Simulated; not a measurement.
Consider AgCl in the rock salt structure (space group Fm-3m, No. 225; a = 5.611 Å). Axes: x, y, z lie along the cube axes.

Modification: a pure shear with ε_xy = ε_yx = 0.0029; the atoms relax in the strained cell.

Computed with PBE, scalar-relativistic without spin-orbit coupling.

Q: Give the band edges at the high-symmetry points of the new zone, measured from its valence-band maximum.

A: 
```csv
point,valence edge (eV),conduction edge (eV)
Γ,-2.17,0.92
X,-1.80,2.43
F₂,-0.98,3.62
Σ₀,-0.98,3.62
Y₀,-0.99,3.60
U₀,-0.99,3.60
R,0.00,4.32
W,-1.11,4.14
S,0.00,4.33
T,-1.80,2.43
```

The gap is 0.92 eV, indirect, R → Γ.

Semilocal Kohn–Sham gaps tend to fall short of experiment. No phonon test of stability was made. k-point labels follow each cell's own Brillouin zone.
